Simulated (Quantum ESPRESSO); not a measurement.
A self-consistent single point of a sheet of TiSe2 (3 atoms in the cell) with Quantum ESPRESSO.

Level of theory: PBE, GBRV 1.5 ultrasoft (PBE) pseudopotentials (plane waves; Quantum ESPRESSO).

The change in words: lattice scaled in the plane by 0.98. Reference geometry:
```
TiSe2
1.0
    3.61602     0.00000     0.00000
   -1.80801     3.13156     0.00000
    0.00000     0.00000    16.94002
Ti Se
1 2
Direct
  0.01878   0.00239   0.49714
  0.34352   0.64962   0.58734
  0.63770   0.34799   0.41552
```

Reference input (self-consistent single point, DFT, PBE, plane waves, GBRV 1.5 ultrasoft (PBE) pseudopotentials): ecutwfc = 50 Ry; ecutrho = 400 Ry; occupations = smearing; smearing = gaussian; degauss = 0.0036749 Ry; potentials = {Ti: ti_pbe_v1.4.uspp.F.UPF, Se: se_pbe_v1.uspp.F.UPF}; K_POINTS = automatic 6 6 1 0 0 0; conv_thr = 1e-10 Ry; mixing_beta = 0.4. This run's input differs from it in these lines:

```diff
@@ -33,4 +33,4 @@
 CELL_PARAMETERS angstrom
-   3.6160170000     0.0000000000     0.0000000000
-  -1.8080090000     3.1315630000     0.0000000000
+   3.5436970000     0.0000000000     0.0000000000
+  -1.7718490000     3.0689320000     0.0000000000
    0.0000000000     0.0000000000    16.9400230000
```

Log, with long lists cut:

```
     Self-consistent Calculation

     iteration #  1     ecut=    50.00 Ry     beta= 0.40

---- Real-time Memory Report at c_bands before calling an iterative solver
           572 MiB given to the printing process from OS
           114 MiB allocation reported by mallinfo(arena+hblkhd)
------------------

     Threshold (ethr) on eigenvalues was too large:
     Diagonalizing with lowered threshold

---- Real-time Memory Report at c_bands before calling an iterative solver
           619 MiB given to the printing process from OS
           128 MiB allocation reported by mallinfo(arena+hblkhd)
------------------

   [... lines left out ...]
           646 MiB given to the printing process from OS
           154 MiB allocation reported by mallinfo(arena+hblkhd)
------------------

     negative rho (up, down):  9.089E-04 0.000E+00

     total energy              =    -206.68394106 Ry
     estimated scf accuracy    <          1.6E-10 Ry

     iteration # 13     ecut=    50.00 Ry     beta= 0.40

---- Real-time Memory Report at c_bands before calling an iterative solver
           646 MiB given to the printing process from OS
           154 MiB allocation reported by mallinfo(arena+hblkhd)
------------------

     negative rho (up, down):  9.091E-04 0.000E+00
     End of self-consistent calculation

     the Fermi energy is    -0.6050 ev

!    total energy              =    -206.68394107 Ry
     estimated scf accuracy    <          5.8E-11 Ry
     smearing contrib. (-TS)   =      -0.00015196 Ry
     internal energy E=F+TS    =    -206.68378911 Ry

     convergence has been achieved in  13 iterations

     negative rho (up, down):  9.091E-04 0.000E+00

     Forces acting on atoms (cartesian axes, Ry/au):

     atom    1 type  1   force =    -0.02007899   -0.00602184    0.04600120
     atom    2 type  2   force =    -0.01736242    0.01170611    0.02397188
     atom    3 type  2   force =     0.03744141   -0.00568427   -0.06997308

     Total force =     0.099494     Total SCF correction =     0.000032

     negative rho (up, down):  9.091E-04 0.000E+00
          total   stress  (Ry/bohr**3)                   (kbar)     P=       21.23
   0.00009606   0.00006345  -0.00011900           14.13        9.33      -17.51
   0.00006345   0.00013428   0.00003914            9.33       19.75        5.76
  -0.00011900   0.00003914   0.00020262          -17.51        5.76       29.81

   JOB DONE.
```

The run converged in 13 iterations. Against the reference run the free energy goes up by 15.8 meV/atom and the largest force goes from 1.532 to 2.046 eV/Å.

The starting cell was generated: these elements placed on a structure prototype, without a prior relaxation; it need not be a known phase or ordering of this composition. Its atoms were displaced at random. For this run, on top of that: lattice scaled in the plane by 0.98. Spin polarisation is off, so a magnetic state, if there is one, cannot be reached. Forces in this geometry exceed 1 eV/Å.

Cost on one core of a shared machine: roughly 2 min.
